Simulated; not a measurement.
# HgSe: response to strain

Take HgSe in the zinc blende structure (space group F-43m, No. 216; a = 6.260 Å) as the base. Axes: x, y, z lie along the cube axes.

Strains are applied to the cell and any free atomic positions relax; under biaxial strain the out-of-plane vector relaxes too; under stress the whole cell relaxes.

The values are results of Kohn–Sham DFT with the PBE functional, run with PAW and 420 eV plane waves, no SOC, not measurements.

Candidates:
(a) isotropic strain +2.47 %
(b) uniaxial stress, 3 GPa tension along x
(c) uniaxial strain ε_xx = −1.20 %
(d) uniaxial strain ε_zz = +3.72 %
(e) biaxial strain −2.80 %, plane normal [001], relaxed out of plane

Notes on the quantities. energy relative to the base: free energy F.

Task: Order them by energy relative to the base, lowest first.

Result: (c) uniaxial strain ε_xx = −1.20 % (+0.7 meV/atom), (e) biaxial strain −2.80 %, plane normal [001], relaxed out of plane (+5.7 meV/atom), (d) uniaxial strain ε_zz = +3.72 % (+6.7 meV/atom), (a) isotropic strain +2.47 % (+20 meV/atom), (b) uniaxial stress, 3 GPa tension along x (+28 meV/atom)

Beyond what the load breaks, stability against distortions was not tested. The final runs are not spin-polarised.
